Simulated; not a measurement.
# HfN: alloy series

Consider HfN in the rock salt structure (space group Fm-3m, No. 225; a = 4.548 Å).

The other end (x = 1) is TaN in the rock salt structure (space group Fm-3m, No. 225): 10.77 Å³/atom, gap zero; this end may not be an ambient phase.

Ta replaces a fraction x of Hf; each row is one arrangement (x, atoms in the cell, starting space group or random), fully relaxed.

Level of theory: PBE (PAW; 420 eV plane waves; no spin-orbit coupling), earlier PAW set.

Notes on the quantities. mixing energy: to 0.01 eV only: unlike meshes or grids.

```
variant                        mixing energy      density
-----------------------------  -------------  -----------
base                                       –  13.59 g/cm³
x(Ta) = 0.5, 4 atoms, P4/mmm   +0.01 eV/atom  14.32 g/cm³
x(Ta) = 0.75, 8 atoms, Pmmm     0.00 eV/atom  14.68 g/cm³
x(Ta) = 0.75, 8 atoms, I4/mmm   0.00 eV/atom  14.68 g/cm³
x(Ta) = 0.75, 8 atoms, Cmmm    -0.01 eV/atom  14.68 g/cm³
```

Each cell is one ordered arrangement of few atoms, which overstates ordering effects compared with a random alloy. No phonon test of stability was made. The final runs are not spin-polarised. An odd electron count without spin: HfTaN2, HfN and HfTa3N4. This is not the structure that TaN has at room temperature and ambient pressure.
